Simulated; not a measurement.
rock salt MgO, (001) cell, strained to MgO -3.0% (held in plane at the lattice of MgO strained by -3 %): strain -3.00 and -3.00 % in plane, +2.22 % along the normal after relaxing.

```
CELL_PARAMETERS angstrom
      2.91753     0.00000     0.00000
      0.00000     2.91753     0.00000
      0.00000     0.00000     4.34798
ATOMIC_POSITIONS crystal
  Mg 0.00000 0.00000 0.00000
  O  0.50000 0.50000 0.00000
  Mg 0.50000 0.50000 0.50000
  O  0.00000 0.00000 0.50000
```

Methods: PBE (plane waves to 420 eV, PAW); r2SCAN (plane waves to 500 eV, PAW); HSE06 (plane waves to 420 eV, PAW). Geometries and values that name no level are of the first. Spin–orbit coupling is left out; PBE gaps are too small against experiment. Its k-point mesh 11×11×7, Fermi–Dirac width 0.01 eV. HSE06 ran on meshes of its own (7×7×5); its edges and gaps are taken over the mesh and over extra points off it, mostly where PBE has its edges.

All levels ran on one geometry.

```json
[
 {"level": "PBE", "mesh": "11×11×7", "gap (eV)": "4.76", "valence edge over the mean potential (eV)": "5.30", "conduction edge (eV)": "10.06"},
 {"level": "r2SCAN", "mesh": "11×11×7", "gap (eV)": "5.64", "valence edge over the mean potential (eV)": "4.88", "conduction edge (eV)": "10.52"},
 {"level": "HSE06", "mesh": "7×7×5", "gap (eV)": "6.48", "valence edge over the mean potential (eV)": "4.07", "conduction edge (eV)": "10.54"}
]
```
